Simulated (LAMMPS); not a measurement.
SiC (zinc blende) at 3480 K and zero pressure, started from the crystal, with several potentials, in cells of their own sizes.

The levels:
- MEAM SiC.meam: classical MD, pair style meam, file SiC.meam (LAMMPS)
- SiC.edip: classical MD, pair style edip/multi, file SiC.edip (LAMMPS)
- SiC.gw: classical MD, pair style gw, file SiC.gw (LAMMPS)
- SiC.vashishta: classical MD, pair style vashishta, file SiC.vashishta (LAMMPS); P. Vashishta, R. K. Kalia, A. Nakano, and J. P. Rino. J. Appl. Phys. 101, 103515 (2007).
- SiCGe.tersoff-Si(D)-C: classical MD, pair style tersoff, file SiCGe.tersoff (SiCGe.tersoff-Si(D)-C) (LAMMPS); Tersoff, Phys Rev B, 39, 5566 (1989)
- SiC_1994.tersoff: classical MD, pair style tersoff, file SiC_1994.tersoff (LAMMPS); Tersoff, Phys Rev B, 49, 16349 (1994)
- SiC_Erhart-Albe.tersoff: classical MD, pair style tersoff, file SiC_Erhart-Albe.tersoff (LAMMPS); Erhart and Albe, Phys Rev B, 71, 035211 (2005)

```csv
potential,state,volume,"first peak of g(r), C-Si",coordination number of C by Si,self-diffusion coefficient of C (not corrected for cell size),mean frequency of the vibrational density of states,rough cost (ms per atom and simulated ps)
SiC.edip,liquid,15.13 ± 0.03 Å³/atom,"1.97 Å, height 3.1",2.48 (counted to 2.54 Å),(1.30 ± 0.03) × 10^-4 cm²/s,14.7 THz,1 to 3
MEAM SiC.meam,crystal; no diffusion seen in 21 ps,11.755 ± 0.008 Å³/atom,"1.95 Å, height 8.0",4.00 (counted to 2.78 Å),-,23.2 THz,10 to 30
SiC.gw,crystal; no diffusion seen in 30 ps,10.722 ± 0.006 Å³/atom,"1.89 Å, height 5.7",3.95 (counted to 2.50 Å),-,17.0 THz,3 to 10
SiCGe.tersoff-Si(D)-C,crystal; no diffusion seen in 30 ps,11.431 ± 0.001 Å³/atom,"1.93 Å, height 6.0",4.00 (counted to 2.86 Å),-,20.7 THz,3 to 10
SiC_1994.tersoff,crystal; no diffusion seen in 30 ps,11.2218 ± 0.0006 Å³/atom,"1.92 Å, height 6.4",4.00 (counted to 2.78 Å),-,22.3 THz,3 to 10
SiC_Erhart-Albe.tersoff,crystal; no diffusion seen in 30 ps,11.482 ± 0.002 Å³/atom,"1.92 Å, height 6.0",4.00 (counted to 2.86 Å),-,20.0 THz,3 to 10
SiC.vashishta,liquid,15.79 ± 0.02 Å³/atom,"1.87 Å, height 5.1",-,(1.8 ± 0.1) × 10^-4 cm²/s,11.7 THz,10 to 30
```

Costs are rough: whole-run CPU time with set-up and analysis, from shared machines, in bands a factor of about three wide.

Caution (rows SiCGe.tersoff-Si(D)-C; SiC_1994.tersoff; SiC_Erhart-Albe.tersoff): a run this short can hold a crystal over the potential's own melting point, which these runs don't give.

Caution (row MEAM SiC.meam): enthalpy drifts during the constant-pressure average: a transition or slow ageing; fluctuation values are void.

Caution (row SiC.gw): this crystal lies over the melting point of about 3090 K that SiC.gw gives, so it is superheated.

States go by the mean squared displacement: a species diffuses where it passes 1.5 Å², still rises and gives D over 1e-6 cm²/s; a crystal has left its structure where atoms lie 0.35 Å off their sites on average or a cubic box changes its shape by 3 %, or the axial ratios of another lie 8 % off the starting cell's, which the potential's own relaxation can also do.

Errors of D are the spread over four groups of atoms in one short run; a floor of about 5 %, a picked value, is safer.

Errors shown are sampling errors alone.
